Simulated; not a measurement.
Here is the system:

```
Fe2W
1.0
    6.49013     0.00000     0.00000
    0.00000     6.49013     0.00000
    0.00000     0.00000     2.48451
W Fe
2 4
Direct
  0.00000   0.00000   0.00000
  0.50000   0.50000   0.50000
  0.25642   0.25642   0.00000
  0.75642   0.24358   0.50000
  0.24358   0.75642   0.50000
  0.74358   0.74358   0.00000
```

Spin-polarised, with starting moments of sign W− W− Fe+ Fe+ Fe+ Fe+.

Method: PBEsol/PAW, without spin-orbit coupling, earlier PAW set. Settings: 7×7×19 k-points, 0.05 eV Fermi–Dirac smearing.

**Question.** Estimate the band gap.

**Answer.** Zero.

**Question.** What largest site moment does the calculation give?

**Answer.** 2.36 μB.

The magnetic state is the one reached from the starting moments; the real material's order can differ, and small cells can't hold many antiferromagnetic ones. No phonon test of stability was made. The cell was made from WTe2 by this change: Te → Fe; the result is a hypothetical phase, not in the database extracts checked. Fe2W changed shape or symmetry markedly on relaxing and may have left the parent's structure type.
